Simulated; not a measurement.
## Effect of biaxial strain +2.00 %, plane normal [001], relaxed out of plane on Li2S

Start from Li2S in the anti-fluorite structure (space group Fm-3m, No. 225; a = 5.706 Å). Axes: x, y, z lie along the cube axes.

It is then changed as follows: biaxial strain +2.00 %, plane normal [001], relaxed out of plane (Cartesian); in-plane vectors clamped, the third vector and the atoms free.

Method: plane-wave PAW DFT at the PBE level (unnamed code 420 eV), scalar-relativistic without spin-orbit coupling. k-mesh 10×10×10 (Γ-centred); smearing 0.05 eV (Fermi–Dirac).

* **Volume per atom**: 15.97 Å³ (base 15.48 Å³)
* **Space group**: I4/mmm (No. 139) (base Fm-3m (No. 225))
* **Shortest interatomic distance**: 2.497 Å (base 2.471 Å)
* **Energy relative to the base (free energy F)**: +3.5 meV/atom
* **Band gap**: 3.28 eV (base 3.39 eV)
* **Gap character**: indirect, Γ → M
* **Smallest direct gap**: 4.03 eV (base 4.25 eV)
* **Electron mass**: 0.61 mₑ along k, 0.36 mₑ across (at X) (base 0.64 mₑ along k, 0.34 mₑ across (at X))
* **Hole mass**: 0.48 mₑ out of plane, 0.96 mₑ in plane (at Γ)
* **Valence-band top at Γ (three highest levels, from the VBM)**: 0.00, -0.09, -0.09 eV (base 0.00, 0.00, 0.00 eV)
* **Out-of-plane strain**: -0.86 %
* **Ratio −ε⊥/ε∥**: 0.43
* **Mean in-plane stress (compression positive)**: -1.8 GPa

Effective masses come from finite differences of ±0.01 Å⁻¹. Along k means along the line from Γ to the band edge. No phonon test of stability was made. Labels are those of the standard path for the cell's own space group.
